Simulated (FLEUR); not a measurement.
Input and output of a self-consistent single point for GeTe (R3m, 2 atoms in the cell) (FLEUR).

Method of the run: PBE, all-electron FLAPW (FLEUR), scalar-relativistic valence.

The change in words: lattice scaled by 0.98. Reference geometry:
```xyz
2
Lattice="2.0685 1.1943 3.6334 -2.0685 1.1943 3.6334 0.0000 -2.3885 3.6334" Properties=species:S:1:pos:R:3 pbc="T T T"
Ge     0.0000     0.0000    10.8155
Te     0.0000     0.0000     5.7638
```

Reference input (self-consistent single point, DFT, PBE, all-electron FLAPW (FLEUR), scalar-relativistic valence): Kmax = 4.1 1/bohr; GmaxXC = 12.3 1/bohr; xcFunctional = pbe; jspins = 1; l_soc = F; mode = hist; fermiSmearingEnergy = 0.0001 Htr; mesh (inpgen div1-3) = 8 8 8; inpgen gamma flag = true; Gmax = 12.3 1/bohr; numbands = 0; maxIterBroyd = 15. This run's input differs from it in these lines:

```diff
@@ -3,5 +3,5 @@
 &input film=f /
-3.9089419892 2.2568282797 6.8661442706
--3.9089419892 2.2568282797 6.8661442706
--0.0000000000 -4.5136578495 6.8661438466
+3.8307634423 2.2116923046 6.7288215113
+-3.8307634423 2.2116923046 6.7288215113
+0.0000000000 -4.4233846092 6.7288215113
 1.0
@@ -43,5 +43,5 @@
          <bravaisMatrix>
-            <row-1>    3.9089419892000001     2.2568282797000001     6.8661442706000004</row-1>
-            <row-2>   -3.9089419892000001     2.2568282797000001     6.8661442706000004</row-2>
-            <row-3>    0.0000000000000000    -4.5136578495000004     6.8661438466000000</row-3>
+            <row-1>    3.8307634422999999     2.2116923046000001     6.7288215112999996</row-1>
+            <row-2>   -3.8307634422999999     2.2116923046000001     6.7288215112999996</row-2>
+            <row-3>    0.0000000000000000    -4.4233846092000002     6.7288215112999996</row-3>
          </bravaisMatrix>
```

Log, with long lists cut:

```
 Iteration:     1   Distance:       3.93450221 me/bohr^3
 Iteration:     2   Distance:       3.70174902 me/bohr^3
 Iteration:     3   Distance:       1.20136956 me/bohr^3
 Iteration:     4   Distance:       0.32924054 me/bohr^3
 Iteration:     5   Distance:       0.22601674 me/bohr^3
   [... 6 lines left out ...]
 Iteration:    12   Distance:       0.00011921 me/bohr^3
 Iteration:    13   Distance:       0.00011210 me/bohr^3
 Iteration:    14   Distance:       0.00002655 me/bohr^3
 Iteration:    15   Distance:       0.00000856 me/bohr^3
 Reset of history
 Run finished successfully
 Stop message:
   Structural relaxation: new displacements generated

[file out, last iteration]
             iter=     16
[...]
          total density-effective poten   -1.4663295278E+04
          total charge density-energy d   -2.5595651520E+02
 Updated energy parameters for spin:           1
[...]
 fermi energy and band-weighting factors:

[...]
FERMIE:
          first approx. to ef    (T=0)  :   0.287964 htr   (energy of the highest occ. eigenvalue)
          number of occ. states  (T=0)  :        975
          first approx. to seigv (T=0)  : -16.425272 htr
          sum of weights of occ. states :  15.000000
          sum of semicore charge        :   0.000000 e
FERHIS:  Fermi-Energy by histogram:
          bandgap                     :   0.010835 htr
   [... lines left out ...]
          charge neutrality (T=0)     :   0.000000    (zero if the highest occ. eigenvalue is "entirely" occupied)
 Direct bandgap for spin            1 :    2.1212626439048365E-002  Htr
 ---->    free energy=                     -8896.0076244642 htr
   [... lines left out ...]
      extrapolation for T->0
 ---->    total electron energy=           -8896.0076244642 htr
 ***** TOTAL FORCES ON ATOMS *****
 TOTAL FORCE FOR ATOM TYPE=  1  X=  0.000   Y=  0.000   Z= -0.157
                       FX_TOT= 0.000000 FY_TOT= 0.000000 FZ_TOT= 0.012888
 TOTAL FORCE FOR ATOM TYPE=  2  X=  0.000   Y=  0.000   Z= -9.512
                       FX_TOT= 0.000000 FY_TOT= 0.000000 FZ_TOT=-0.012909
```

The run converged in 15 iterations. FLEUR gives forces in its relaxation mode, with a further iteration, so its stop message speaks of a relaxation. Against the reference run the free energy goes up by 51.3 meV/atom and the gap on the mesh goes from 0.452 to 0.295 eV.

The starting cell comes from a database of computed structures (which also holds hypothetical and non-ambient phases and stackings), without a prior relaxation at this level. Its lattice was rescaled by a random factor within 2.5 % of one. For this run, on top of that: lattice scaled by 0.98. Spin-orbit coupling is off. Values depend on the basis (sphere radii, cutoffs, local orbitals), which need not be converged.

Cost on one core of a shared machine: roughly 4 min.
